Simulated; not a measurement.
# Several settings converged on CaPb3 (Pm-3m, 4 atoms in the cell)

```yaml
crystal:
  lattice:
    - [4.90277, 0.00000, 0.00000]
    - [0.00000, 4.90277, 0.00000]
    - [0.00000, 0.00000, 4.90277]
  atoms:
    - { symbol: Ca, position: [0.00000, 0.00000, 0.00000] }
    - { symbol: Pb, position: [0.00000, 0.50000, 0.50000] }
    - { symbol: Pb, position: [0.50000, 0.00000, 0.50000] }
    - { symbol: Pb, position: [0.50000, 0.50000, 0.00000] }
```

Base method: LDA (PW92), default PAW files made with PBE (plane waves).

Base settings: basis.ecutwfc = 420 eV; kpoints.mp_grid.grid = 7 7 7; hamiltonian.xc = lda; hamiltonian.pseudopotentials = {kind: paw} (the program's default PAW files); scf.occupations.method = gaussian; scf.occupations.width = 0.1 eV.

Core times come from one kind of shared machine, to one figure; runs under 30 s give none.

**Zone-centre phonons against the cutoff**

In this ladder: phonons.method = dfpt.

The mesh stays at the base's, so the ladder's end is converged at best in this setting alone.

Frequencies are those of the unrelaxed cell, without the LO-TO term of polar crystals.

Only quantities that move along the ladder and can be compared are tabulated.

```csv
basis.ecutwfc,highest zone-centre frequency (cm⁻¹),lowest optical frequency (cm⁻¹),core time / last (rough)
210 eV,138.4,53.5,0.2
250 eV,132.2,-32.6,0.2
295 eV,143.4,13.2,0.3
355 eV,140.2,9.4,0.3
420 eV,140.3,8.9,0.5
505 eV,140.3,8.8,0.6
630 eV,140.3,8.7,1
```

Coarsest basis.ecutwfc that holds the highest zone-centre frequency within 1 cm⁻¹ of the last step, with all finer ones: 355 eV, at about 0.3 of the last step's time; the step before is off by 3.1 cm⁻¹.

Coarsest basis.ecutwfc that holds the lowest optical frequency within 5 cm⁻¹ of the last step, with all finer ones: 295 eV, at about 0.3 of the last step's time; the step before is off by 41 cm⁻¹.

**Zone-centre phonons against the mesh**

In this ladder: phonons.method = dfpt.

Frequencies are those of the unrelaxed cell, without the LO-TO term of polar crystals.

Only quantities that move along the ladder and can be compared are tabulated.

```csv
kpoints.mp_grid.grid,highest zone-centre frequency (cm⁻¹),lowest optical frequency (cm⁻¹),core time / last (rough)
2 2 2,126.0,-71.0,–
3 3 3,134.3,30.6,–
4 4 4,136.4,-42.8,0.03
5 5 5,140.3,45.8,0.03
8 8 8,140.0,-15.1,0.1
10 10 10,140.6,-14.9,0.4
12 12 12,140.6,14.3,0.7
15 15 15,140.7,17.4,1
```

Coarsest kpoints.mp_grid.grid that holds the lowest optical frequency within 10 cm⁻¹ of the last step, with all finer ones: 12 12 12; the step before is off by 32 cm⁻¹.

Coarsest kpoints.mp_grid.grid that holds the highest zone-centre frequency within 10 cm⁻¹ of the last step, with all finer ones: 3 3 3; the step before is off by 15 cm⁻¹.

**The force threshold of a relaxation**

On CaPb₃ (P4mm, 4 atoms in the cell): one atom moved by 0.15 angstrom.

In this ladder: relax = atoms.

The mesh stays at the base's, so the ladder's end is converged at best in this setting alone.

Only quantities that move along the ladder and can be compared are tabulated.

```csv
relax.f_tol,free energy less the last step's (meV/atom),largest force left (eV/Å),relaxation steps
0.2 eV/Å,0.09,0.0436,2
0.1 eV/Å,0.09,0.0436,2
0.05 eV/Å,0.09,0.0437,3
0.03 eV/Å,0.00,0.0007,3
0.02 eV/Å,0.00,0.0007,3
0.01 eV/Å,0.00,0.0007,4
0.005 eV/Å,0.00,0.0007,4
0.001 eV/Å,0.00,0.0007,4
```

Coarsest relax.f_tol that holds the free energy within 0.05 meV/atom of the last step, with all finer ones: 0.03 eV/Å; the step before is off by 0.09 meV/atom.

Coarsest relax.f_tol that holds the largest force left within 0.005 eV/Å of the last step, with all finer ones: 0.03 eV/Å; the step before is off by 0.043 eV/Å.

On the base run: the starting cell comes from a database of computed structures (which also holds hypothetical and non-ambient phases and stackings), without a prior relaxation at this level. Its lattice was rescaled by up to half a per cent.

Keys are those of the program.
